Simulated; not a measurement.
## Stackings of Bi2Te3 on InTe

Shifts are of the upper layer in fractions of its own cell; each row is held in its registry by symmetry or ends near it. The vacuum step is the top level less the bottom one. Sheets (the planes next to the gap being Te below and Te above; InTe a predicted or substrate-bound sheet, here free; layers strained to one cell).

Values marked by level come from PBE+D3(BJ) (plane waves to 420 eV, PAW); PBE (plane waves to 420 eV, PAW); r2SCAN (plane waves to 500 eV, PAW). Geometries and values that name no level are of the first. Scalar-relativistic, without spin–orbit coupling; with elements this heavy it can move edges by tenths of an eV. A dipole correction is on.

```tsv
registry and contact	space group	spacing (Å)	energy over the lowest (meV/Å²)	vacuum step (eV)	PBE gap (eV)
antiparallel, no shift; facing Te atop Te	P3m1	3.89	10.0	+0.05	1.01
parallel, no shift; facing atoms over hollows or bridges	P3m1	?	?	+0.01	0.91
parallel, shifted by (1/3,2/3); facing Te atop Te	P3m1	3.89	10.0	+0.07	1.02
parallel, shifted by (2/3,1/3); facing atoms over hollows or bridges	P3m1	2.86	0.0	+0.03	0.83
```

Question: Complete the blanks.

Answer: 
- parallel, no shift; facing atoms over hollows or bridges, energy over the lowest (meV/Å²): 1.6
- parallel, no shift; facing atoms over hollows or bridges, spacing (Å): 3.06
